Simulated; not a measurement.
Base system: Ge in the diamond structure (space group Fd-3m, No. 227; a = 5.762 Å).

Level of theory: PBE/PAW, scalar-relativistic without spin-orbit coupling.

One change was made to it. Results:

The volume per atom shrinks by 2.82 Å³ to 21.09 Å³; the band gap goes from zero to 0.41 eV.

### Question
Which change produced these results?
A. pressure 10 GPa
B. pressure 0.7 GPa
C. pressure −2 GPa
D. pressure 0.3 GPa

### Answer
A, pressure 10 GPa. For comparison, the band gap in the other runs: pressure 0.3 GPa gives zero; pressure −2 GPa gives zero; pressure 0.7 GPa gives zero.

Load acts through the strain it causes; cell and atoms are relaxed under it. Whether these cells are dynamically stable was not tested. Tetrahedral semiconductors of this kind turn to denser phases somewhere between about 1 and 50 GPa; those were not computed, so compressed cells here can lie past the real transition. The zero or small gap of Ge can change with the level of theory.
